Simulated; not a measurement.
```yaml
crystal:
  lattice:
    - [0.00000, 5.73060, 5.73060]
    - [5.73060, 0.00000, 5.73060]
    - [5.73060, 5.73060, 0.00000]
  atoms:
    - { symbol: K, position: [0.50000, 0.50000, 0.50000] }
    - { symbol: Cs, position: [0.75000, 0.75000, 0.75000] }
    - { symbol: Cs, position: [0.25000, 0.25000, 0.25000] }
    - { symbol: In, position: [0.00000, 0.00000, 0.00000] }
    - { symbol: Br, position: [0.76759, 0.23241, 0.23241] }
    - { symbol: Br, position: [0.23241, 0.76759, 0.76759] }
    - { symbol: Br, position: [0.23241, 0.76759, 0.23241] }
    - { symbol: Br, position: [0.76759, 0.23241, 0.76759] }
    - { symbol: Br, position: [0.23241, 0.23241, 0.76759] }
    - { symbol: Br, position: [0.76759, 0.76759, 0.23241] }
```

The cell is a database entry relaxed within its symmetry; it need not be the phase found at ambient conditions.

Problem. Is this relaxed cell dynamically stable according to harmonic phonons (finite displacements on a 2×2×2 mesh, PBEsol functional, plane-wave PAW, k mesh 4×4×4)? If not, where is the strongest instability?

Solution. No. The softest mode is 28i cm⁻¹ at q = (0.000, 0.000, 0.000) in fractions of the reciprocal vectors of this cell, and 8 of the 8 wave vectors of the mesh carry a mode beyond 15i cm⁻¹.
